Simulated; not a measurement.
# Amorphous Sn24O24

A CHGNet melt-quench gave the starting glass, which DFT then relaxed. O atoms were pushed apart under 1.9 Å during the dynamics, to hinder bonds among them. The hot cell started wider than the set density and was brought back towards it in steps. It is the lowest in DFT energy of 2 quenches. It is a model cell: composition and starting density were chosen by hand, and all elements were melted together. No dispersion term was used.

Methods: PBE, scalar-relativistic without spin-orbit coupling; r2SCAN, scalar-relativistic without spin-orbit coupling. Geometry, pressure, stress and energy are those of the PBE run. Its sampling: a 2×2×2 Γ-centred mesh; Fermi-Dirac width 0.02 eV; no spin polarisation. Other functionals are single points at the zone centre (r2SCAN at 500 eV), free to take moments where seeds were set.

* **Number of atoms in the cell**: 48
* **Density (volume relaxed, without dispersion)**: 5.06 g/cm³
* **Volume per atom**: 22.09 Å³
* **Pressure on a 2×2×2 Γ-centred mesh**: 0.23 GPa
* **Largest force and stress component on that mesh (the relaxation ran on the zone centre alone)**: 0.16 eV/Å and 0.8 GPa
* **Energy relative to litharge SnO (lowest mix at this level among the phases computed, not always the ambient ones)**: 0.157 eV/atom
* **Gap on a 2×2×2 Γ-centred mesh (PBE)**: 0.74 eV
* **Gap at the zone centre (PBE)**: 1.14 eV
* **Gap at the zone centre (r2SCAN)**: 1.28 eV

Cut-offs for bonds: Sn-Sn 3.06 Å, Sn-O 2.50 Å, O-O 1.58 Å. Two cations that share two anions don't count as bonded, nor two that share one unless they lie closer than Sn-Sn 2.97 Å.

The mean coordination of Sn by anions comes out as 2.88 (6 with 2, 16 with 3, 1 with 4, 1 with 5); 2 close contacts or bonds to cations besides. The mean coordination of O comes out as 2.88 (3 with 2, 21 with 3) and the mean Sn-O bond is 2.151 Å (spread 0.069 Å, 69 counted). The mean Sn-Sn close contact is 3.026 Å (spread 0.000 Å, 1 counted).

Its density started from a set value of 5.42 g/cm³. Cooling (nominally 84 K/ps over its main leg) ran many orders faster than in experiment, which tends to leave more defects and strain. One small periodic cell is one sample of the glass; other quenches scatter about these values. The volume was free in the relaxation, at fixed shape. Stress components on the final sampling reach 0.8 GPa. On a 2×2×2 Γ-centred mesh force components of up to 0.16 eV/Å stay, since the relaxation ran on the zone centre alone.
